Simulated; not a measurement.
BaHfO3: strain along the normal

BaHfO3 (cubic perovskite, Pm-3m, 14.884 Å³/atom at rest) under an equal strain ε in the (001) plane with the normal axis free, as in a coherent film. PBE in a plane-wave DFT program (PAW, default set), 420 eV, 8×8×8 Γ-centred mesh, Fermi-Dirac smearing 0.05 eV; ions are relaxed within the symmetry of each cell.

Here s stands for strain and y for normal strain.

| strain (%) | normal strain (%) |
|---|---|
| -3.00 | ? |
| -1.20 | 0.64 |
| -0.60 | 0.31 |
| 0.00 | 0.00 |
| 0.60 | -0.30 |
| 1.20 | -0.59 |

Taking a straight line for y over the 5 complete rows: Means: s 0, y 0.012. About the means, the sum of products is -1.8420 and the sum of squares of s is 3.6000; the slope is their ratio. Least squares gives y = 0.012 - 0.5117·s. Residuals (row less fit): 0.014, -0.009, -0.012, -0.005, 0.012; standard error 0.014 (degrees of freedom: 3). The slope, -0.51 ± 0.01, is the elastic response of the normal axis, −2C12/C11 for this plane.

Q: Predict the withheld y at s = -3.00 from the fit, and compare with the calculation.

A: y = 0.012 - 0.5117 × (-3.0) = 1.547%. The calculation gives 1.69%, 0.143% above the prediction (6.3 % of the range of y in the table). The row lies outside the fitted rows, so this is an extrapolation. From the scatter of the fitted rows alone, a prediction at this place has a standard error of 0.027%, so the miss is 5.3 times that.

One order more, fitted to all 11 runs of the series, follows each within 0.01, so the miss is the next term of a smooth law. The primitive cell can neither tilt nor turn polar against its symmetry, as such crystals can under strain. Rows are the converged runs of the series near zero and its far end; series whose fitted rows scatter by over a few per cent of the range, as at a crossing or softening among them, aren't shown in this form. Most that stay on the fit to the last digits aren't either.
